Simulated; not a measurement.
Start of a relaxation of cubic HfO2 (0 0 1) on diamond (0 0 1) (film strained to the substrate, faces as cut), prepared with a machine-learned potential:

```yaml
crystal:
  lattice:
    - [3.57155, 0.00000, -0.00699]
    - [0.00000, 3.57155, -0.01801]
    - [1.27815, -0.00721, 29.62728]
  atoms:
    - { symbol: C, position: [0.99545, 0.96736, 0.06099] }
    - { symbol: C, position: [0.49660, 0.46817, 0.06099] }
    - { symbol: C, position: [0.15999, 0.30964, 0.03541] }
    - { symbol: C, position: [0.85054, 0.61967, 0.03457] }
    - { symbol: C, position: [0.47390, 0.97185, 0.12284] }
    - { symbol: C, position: [0.97477, 0.47157, 0.12104] }
    - { symbol: C, position: [0.72310, 0.20752, 0.09186] }
    - { symbol: C, position: [0.24705, 0.73157, 0.09188] }
    - { symbol: C, position: [0.95310, 0.97528, 0.18251] }
    - { symbol: C, position: [0.45318, 0.47531, 0.18251] }
    - { symbol: C, position: [0.21225, 0.22513, 0.15231] }
    - { symbol: C, position: [0.71544, 0.72193, 0.15228] }
    - { symbol: C, position: [0.43269, 0.97844, 0.24279] }
    - { symbol: C, position: [0.93286, 0.47826, 0.24273] }
    - { symbol: C, position: [0.69266, 0.22673, 0.21266] }
    - { symbol: C, position: [0.19327, 0.72740, 0.21266] }
    - { symbol: C, position: [0.91266, 0.98097, 0.30300] }
    - { symbol: C, position: [0.41340, 0.48172, 0.30300] }
    - { symbol: C, position: [0.17281, 0.23024, 0.27292] }
    - { symbol: C, position: [0.67291, 0.73011, 0.27284] }
    - { symbol: C, position: [0.39225, 0.98565, 0.36332] }
    - { symbol: C, position: [0.89571, 0.48226, 0.36334] }
    - { symbol: C, position: [0.65333, 0.23308, 0.33313] }
    - { symbol: C, position: [0.15338, 0.73302, 0.33313] }
    - { symbol: C, position: [0.86419, 0.97613, 0.42379] }
    - { symbol: C, position: [0.38652, 0.49815, 0.42372] }
    - { symbol: C, position: [0.13451, 0.23588, 0.39456] }
    - { symbol: C, position: [0.63466, 0.73537, 0.39284] }
    - { symbol: C, position: [0.26714, 0.08067, 0.48280] }
    - { symbol: C, position: [0.94782, 0.40194, 0.48147] }
    - { symbol: C, position: [0.61425, 0.23931, 0.45493] }
    - { symbol: C, position: [0.11505, 0.73667, 0.45487] }
    - { symbol: Hf, position: [0.25657, 0.41737, 0.61584] }
    - { symbol: Hf, position: [0.75490, 0.91339, 0.53026] }
    - { symbol: Hf, position: [0.22650, 0.44742, 0.79141] }
    - { symbol: Hf, position: [0.73062, 0.94243, 0.70350] }
    - { symbol: Hf, position: [0.09644, 0.48587, 0.96651] }
    - { symbol: Hf, position: [0.69826, 0.98068, 0.87948] }
    - { symbol: O, position: [0.73835, 0.41445, 0.56795] }
    - { symbol: O, position: [0.24009, 0.91637, 0.57971] }
    - { symbol: O, position: [0.74470, 0.44439, 0.74028] }
    - { symbol: O, position: [0.24156, 0.94653, 0.75787] }
    - { symbol: O, position: [0.24265, 0.93731, 0.66902] }
    - { symbol: O, position: [0.74215, 0.43617, 0.65306] }
    - { symbol: O, position: [0.61662, 0.48127, 0.91664] }
    - { symbol: O, position: [0.09381, 0.98588, 0.93494] }
    - { symbol: O, position: [0.20416, 0.96321, 0.84593] }
    - { symbol: O, position: [0.71393, 0.46047, 0.82831] }
```

All values below come from PBE (plane waves to 420 eV, PAW). Spin–orbit coupling is left out; the runs are not spin-polarised. Its k-point mesh 7×7×1, Fermi–Dirac width 0.05 eV.

Held fixed: cell quantities a, b, gamma; free forces relaxed under 0.04 eV/Å.

Task: What does it relax into, and how much energy is released?

Result: The energy falls by 1.472 eV, and the end has space group P1.

```yaml
crystal:
  lattice:
    - [3.57131, -0.00034, -0.04226]
    - [-0.00023, 3.57123, -0.05080]
    - [0.98553, -0.27919, 29.64944]
  atoms:
    - { symbol: C, position: [0.93052, 0.88994, 0.05824] }
    - { symbol: C, position: [0.43218, 0.38853, 0.05855] }
    - { symbol: C, position: [0.13426, 0.18423, 0.03026] }
    - { symbol: C, position: [0.74462, 0.57691, 0.02918] }
    - { symbol: C, position: [0.42027, 0.90249, 0.11993] }
    - { symbol: C, position: [0.92129, 0.40157, 0.11879] }
    - { symbol: C, position: [0.66782, 0.13660, 0.08934] }
    - { symbol: C, position: [0.18481, 0.65455, 0.08930] }
    - { symbol: C, position: [0.91014, 0.91398, 0.17960] }
    - { symbol: C, position: [0.41021, 0.41405, 0.17961] }
    - { symbol: C, position: [0.16466, 0.15890, 0.14954] }
    - { symbol: C, position: [0.66630, 0.65711, 0.14949] }
    - { symbol: C, position: [0.39950, 0.92604, 0.23986] }
    - { symbol: C, position: [0.89960, 0.42593, 0.23981] }
    - { symbol: C, position: [0.65451, 0.16964, 0.20972] }
    - { symbol: C, position: [0.15520, 0.67035, 0.20973] }
    - { symbol: C, position: [0.88859, 0.93756, 0.30006] }
    - { symbol: C, position: [0.38929, 0.43826, 0.30006] }
    - { symbol: C, position: [0.14419, 0.18201, 0.26997] }
    - { symbol: C, position: [0.64429, 0.68189, 0.26993] }
    - { symbol: C, position: [0.37756, 0.95068, 0.36030] }
    - { symbol: C, position: [0.87916, 0.44895, 0.36025] }
    - { symbol: C, position: [0.63359, 0.19382, 0.33018] }
    - { symbol: C, position: [0.13367, 0.69389, 0.33018] }
    - { symbol: C, position: [0.85915, 0.95331, 0.42049] }
    - { symbol: C, position: [0.37590, 0.47093, 0.42045] }
    - { symbol: C, position: [0.12256, 0.20622, 0.39099] }
    - { symbol: C, position: [0.62357, 0.70530, 0.38987] }
    - { symbol: C, position: [0.30014, 0.02973, 0.48061] }
    - { symbol: C, position: [0.90833, 0.42420, 0.47962] }
    - { symbol: C, position: [0.61155, 0.21912, 0.45127] }
    - { symbol: C, position: [0.11327, 0.71751, 0.45153] }
    - { symbol: Hf, position: [0.29585, 0.51732, 0.62281] }
    - { symbol: Hf, position: [0.80493, 0.01020, 0.53630] }
    - { symbol: Hf, position: [0.26804, 0.55515, 0.79892] }
    - { symbol: Hf, position: [0.77893, 0.03737, 0.71078] }
    - { symbol: Hf, position: [0.24165, 0.58914, 0.97339] }
    - { symbol: Hf, position: [0.75142, 0.08172, 0.88689] }
    - { symbol: O, position: [0.79645, 0.50842, 0.57388] }
    - { symbol: O, position: [0.29758, 0.01094, 0.58500] }
    - { symbol: O, position: [0.77556, 0.54444, 0.74689] }
    - { symbol: O, position: [0.27308, 0.04790, 0.76284] }
    - { symbol: O, position: [0.28563, 0.02873, 0.67434] }
    - { symbol: O, position: [0.78767, 0.52561, 0.65959] }
    - { symbol: O, position: [0.74938, 0.58800, 0.92466] }
    - { symbol: O, position: [0.25079, 0.09193, 0.93591] }
    - { symbol: O, position: [0.25951, 0.06622, 0.85018] }
    - { symbol: O, position: [0.76160, 0.56294, 0.83535] }
```
